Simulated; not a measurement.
The structure below was relaxed with PBE, no SOC, at pressure 4.5 GPa.

```yaml
crystal:
  lattice:
    - [4.76753, 0.00000, 0.00000]
    - [-2.38376, 4.12880, 0.00000]
    - [0.00000, 0.00000, 6.57497]
  atoms:
    - { symbol: Nb, position: [0.50000, 0.00000, 0.00000] }
    - { symbol: Nb, position: [0.50000, 0.50000, 0.33333] }
    - { symbol: Nb, position: [0.00000, 0.50000, 0.66667] }
    - { symbol: Si, position: [0.15942, 0.31884, 0.00000] }
    - { symbol: Si, position: [0.84058, 0.15942, 0.33333] }
    - { symbol: Si, position: [0.68116, 0.84058, 0.66667] }
    - { symbol: Si, position: [0.84058, 0.68116, 0.00000] }
    - { symbol: Si, position: [0.15942, 0.84058, 0.33333] }
    - { symbol: Si, position: [0.31884, 0.15942, 0.66667] }
```

Question: Find the space group and the Wyckoff positions.

Answer: Space group P6₂22 (No. 180); a = 4.7675 Å, b = 4.7675 Å, c = 6.5750 Å, α = 90.00°, β = 90.00°, γ = 120.00°

| atom | site | symmetry | x | y | z |
|---|---|---|---|---|---|
| Nb | 3c | 222 | 0.5000 | 0.0000 | 0.0000 |
| Si | 6i | ..2 | 0.1594 | 0.3188 | 0.0000 |

Question: Describe the coordination.

Answer: The crystal has 9 atoms in its conventional cell. Conventional cell: a = b = 4.7675 Å, c = 6.5750 Å, α = β = 90.00°, γ = 120.00°. Nb is coordinated by 10 Si at 2.604–2.812 Å and 4 Nb at 3.238 Å. Si is coordinated by 5 Nb at 2.604–2.812 Å and also has close Si neighbours, the nearest two at 2.557 Å. (Neighbours: up to the widest gap in distance over summed covalent radii, below 1.35, at either atom; cation-cation and far metal-metal contacts left out.)

Load acts through the strain it causes; cell and atoms are relaxed under it. Whether these cells are dynamically stable was not tested. The final runs are not spin-polarised. The cell was made from NbSi$_{2}$ (space group P6_222, No. 180) by this change: pressure 4.5 GPa.
